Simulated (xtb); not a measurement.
xtb 6.7.1, GFN2-xTB: Co(k2OAc)3 (CC1[O][Co]23([O]C(C)=[O]->2)([O]C(C)=[O]->3)<-[O]=1), 22 atoms. The geometry is a generated start, not checked to be a minimum at this level.

```json
{
 "run_flags": "--grad",
 "method": "GFN2-xTB",
 "--acc": "1 (default)",
 "--etemp (K)": "300 (default)",
 "basis_functions": "67",
 "valence_electrons": "78"
}
```

```xyz
22

Co     0.0054     0.0033     0.0045
C     -3.0521    -2.0505    -0.6630
C     -1.8330    -1.2272    -0.3997
O     -0.9119    -1.0877    -1.2498
O     -1.6421    -0.6287     0.6933
H     -3.8187    -1.8162     0.0690
H     -3.4071    -1.8632    -1.6729
H     -2.7852    -3.1029    -0.5836
C     -0.3724     3.5155     1.2413
C     -0.2198     2.1125     0.7500
O      0.5176     1.2665     1.3253
O     -0.8083     1.6871    -0.2793
H     -1.2310     3.9792     0.7656
H     -0.4805     3.5129     2.3227
H      0.5277     4.0733     0.9890
C      3.4001    -1.4696    -0.5842
C      2.0459    -0.8823    -0.3465
O      1.6959     0.2266    -0.8310
O      1.1724    -1.4543     0.3586
H      3.4021    -2.5171    -0.2999
H      3.6695    -1.3494    -1.6299
H      4.1255    -0.9277     0.0203
```

Charge 0 and multiplicity 1 are set for this test and not shown to be the ground state.

One run each on 1 thread. Values of broydamp tried: 0.02, 0.05, 0.1, 0.2, 0.4 (default), 0.6, 0.8, 1.

Task: How does the count of SCC iterations change with broydamp, and where is it least?

Result: Fewest SCC iterations, within one of each other: 0.4 (default) with 10, 0.6 with 10, 0.8 with 11. The count rises to 16 at 0.02. All converge to one solution.

```
broydamp       SCC iterations            end
-------------  --------------  -------------
0.02                       16  same solution
0.05                       15  same solution
0.1                        14  same solution
0.2                        12  same solution
0.4 (default)              10  same solution
0.6                        10  same solution
0.8                        11  same solution
1                          12  same solution
```
